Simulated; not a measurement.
**Ti_Al in TiAl (P4/mmm)**

Level of theory: PBE, PAW (plane waves to 420 eV). Details: 36-site cell; 4×4×5 shifted k-points; start: the Al site; no Hubbard U; finite-size errors of tenths of an eV; the relaxation kept the symmetry of the starting site.

Neighbours after relaxation, in Å: of the Ti atom: Ti 2.82, Ti 2.82, Ti 2.82, Ti 2.82, Ti 2.82, Ti 2.82, Ti 2.82, Ti 2.82 (the shell may go on).

Formation energies E_f are those of the neutral cell. Chemical conditions: Al-rich (Δμ(Al) = -0.48 eV, Δμ(Ti) = -0.33 eV, bounded by TiAl2 (I4_1/amd); only phases computed here count, gases as isolated molecules at 0 K); Ti-rich (Δμ(Al) = -0.65 eV, Δμ(Ti) = -0.16 eV, bounded by Ti3Al (P6_3/mmc); only phases computed here count, gases as isolated molecules at 0 K). Reference phases: Al: fcc Al, Ti: hcp Ti.

```csv
charge,moment (μB),largest move off a lattice site (Å),"E_f, Al-rich (eV)","E_f, Ti-rich (eV)"
0,not spin-polarised,0.06,0.69,0.34
```

All states together cost roughly 4 core-minutes.
